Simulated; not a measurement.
Consider a (111) superlattice of 4 double layers of CdTe and 5 of HgTe (both in the zinc blende type), in-plane lattice that of InSb; the cell holds Cd4Te9Hg5. Offsets are the edge of HgTe less that of CdTe.

Values marked by level come from PBE (plane waves to 420 eV, PAW); r2SCAN (plane waves to 500 eV, PAW); HSE06 (plane waves to 420 eV, PAW); HSE06 with spin-orbit coupling (plane waves to 420 eV, PAW). Geometries and values that name no level are of the first. Values not marked SOC have no spin–orbit coupling. Its k-point mesh 9×9×1, Fermi–Dirac width 0.01 eV. HSE06 ran on meshes of its own (6×6×1, 6×6×2); its edges and gaps are taken over the mesh and over extra points off it, mostly where PBE has its edges.

Problem. Predict its period, gap and band alignment.

Solution. 
```
Item                                                                             Result
------------------------------------------------------------------------  -------------
period                                                                          34.48 Å
in-plane lattice vector                                                         4.692 Å
PBE gap of the superlattice over the mesh and listed points off it        under 0.05 eV
HSE06 gap of the superlattice over the mesh and listed points off it            0.23 eV
r2SCAN gap of the superlattice over the mesh and listed points off it     under 0.05 eV
HSE06+SOC gap of the superlattice over the mesh and listed points off it        0.05 eV
valence offset with the HSE06 line-up                                          +0.47 eV
valence offset (HSE06+SOC)                                                     +0.42 eV
```
